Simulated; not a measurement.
The reference is WSe₂ (space group P6_3/mmc, No. 194; layered, stacked along the Cartesian z axis).

```
CELL_PARAMETERS angstrom
      3.27904     0.00000     0.00000
     -1.63952     2.83973     0.00000
      0.00000     0.00000    12.78623
ATOMIC_POSITIONS crystal
  W  0.66667 0.33333 0.75000
  W  0.33333 0.66667 0.25000
  Se 0.66667 0.33333 0.38172
  Se 0.33333 0.66667 0.88172
  Se 0.33333 0.66667 0.61828
  Se 0.66667 0.33333 0.11828
```

Cartesian axes are those of the cell as printed.

Calculations: plane-wave PAW DFT at the PBE-D3(BJ) level (unnamed code 420 eV), without spin-orbit coupling.

One thing is altered: uniaxial strain ε_xx = −2.40 %, all other strain components held at zero; the atoms relax in the strained cell.

Task: Predict the stress tensor and what it implies for the stiffness.

Result: Stress of the strained cell less that of the base (GPa, compression positive):
```
   5.37    0.00    0.00
   0.00    0.87    0.00
   0.00    0.00    0.33
```

Then −Δσ_ii/ε with ε = -0.0240 gives secant stiffness values (nonlinear terms included at this strain): C11 ≈ 224 GPa, C12 ≈ 36 GPa and C13 ≈ 14 GPa.

As a check, the harmonic strain energy −½ V₀ Δσ:ε is 8.0 meV/atom; the computed energy rise is 7.7 meV/atom.

No phonon test of stability was made.
